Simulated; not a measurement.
Start of a relaxation of (ZnO)7/(TiC)7 rock salt (110) superlattice on MgO (ZnO held in this type, which need not be the stable form):

```xyz
28
Lattice="3.0078 0.0000 0.0000 0.0000 4.2536 0.0000 0.0000 0.0000 21.7702" Properties=species:S:1:pos:R:3 pbc="T T T"
Zn     0.0000     0.0000     0.0000
O      0.0000     2.1268     0.0000
Zn     1.5039     2.1268     1.5520
O      1.5039     0.0000     1.5520
Zn     0.0000     0.0000     3.1040
O      0.0000     2.1268     3.1040
Zn     1.5039     2.1268     4.6560
O      1.5039     0.0000     4.6560
Zn     0.0000     0.0000     6.2080
O      0.0000     2.1268     6.2080
Zn     1.5039     2.1268     7.7600
O      1.5039     0.0000     7.7600
Zn     0.0000     0.0000     9.3120
O      0.0000     2.1268     9.3120
Ti     1.5039     2.1268    10.8670
C      1.5039     0.0000    10.8670
Ti     0.0000     0.0000    12.4251
C      0.0000     2.1268    12.4251
Ti     1.5039     2.1268    13.9831
C      1.5039     0.0000    13.9831
Ti     0.0000     0.0000    15.5411
C      0.0000     2.1268    15.5411
Ti     1.5039     2.1268    17.0991
C      1.5039     0.0000    17.0991
Ti     0.0000     0.0000    18.6571
C      0.0000     2.1268    18.6571
Ti     1.5039     2.1268    20.2152
C      1.5039     0.0000    20.2152
```

The numbers are results of PBE (plane waves to 420 eV, PAW), not measurements. Spin–orbit coupling is left out; the runs are not spin-polarised. Its k-point mesh 12×9×2, Fermi–Dirac width 0.05 eV.

Held fixed: cell quantities a, b, angles; free forces relaxed under 0.02 eV/Å.

Q: What does it relax into, and how much energy is released?

A: The energy falls by 0.187 eV, and the end has space group Pmmm, which the start had and the run cannot lower.

```xyz
28
Lattice="3.0078 0.0000 0.0000 0.0000 4.2536 0.0000 0.0000 0.0000 21.7986" Properties=species:S:1:pos:R:3 pbc="T T T"
Zn     0.0000     0.0000    -0.1219
O      0.0000     2.1268    -0.0517
Zn     1.5039     2.1268     1.5793
O      1.5039     0.0000     1.5564
Zn     0.0000     0.0000     3.0911
O      0.0000     2.1268     3.0980
Zn     1.5039     2.1268     4.6621
O      1.5039     0.0000     4.6621
Zn     0.0000     0.0000     6.2331
O      0.0000     2.1268     6.2261
Zn     1.5039     2.1268     7.7449
O      1.5039     0.0000     7.7678
Zn     0.0000     0.0000     9.4461
O      0.0000     2.1268     9.3758
Ti     1.5039     2.1268    10.9459
C      1.5039     0.0000    10.9653
Ti     0.0000     0.0000    12.4615
C      0.0000     2.1268    12.4296
Ti     1.5039     2.1268    14.0225
C      1.5039     0.0000    14.0194
Ti     0.0000     0.0000    15.5614
C      0.0000     2.1268    15.5614
Ti     1.5039     2.1268    17.1002
C      1.5039     0.0000    17.1033
Ti     0.0000     0.0000    18.6612
C      0.0000     2.1268    18.6931
Ti     1.5039     2.1268    20.1769
C      1.5039     0.0000    20.1574
```
